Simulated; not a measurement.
Given:

```
CELL_PARAMETERS angstrom
      0.01620     2.85055     2.85055
      2.85055     0.01620     2.85055
      2.85055     2.85055     0.01620
ATOMIC_POSITIONS crystal
  Al 0.99960 0.99960 0.99960
  As 0.75040 0.75040 0.75040
```

Calculation: r2SCAN with spin-orbit coupling, rigid bands (plane waves, PAW). Condition of this run: uniaxial stress along [111] of -1 GPa (compression positive) (the target of the relaxation). Cell: cell and atoms relaxed with r2SCAN, then loaded as said.

Question: What conductivity effective mass do dilute electrons have at 300 K, taken from the conductivity averaged over directions?

Answer: 0.33 mₑ.

Question: What conductivity effective mass do dilute holes have at 300 K, taken from the conductivity averaged over directions?

Answer: 0.57 mₑ.

Question: And the band gap?

Answer: 1.70 eV at this level; semilocal functionals usually fall short of the measured gap.

Rigid bands, one relaxation time for all states, no polarons.
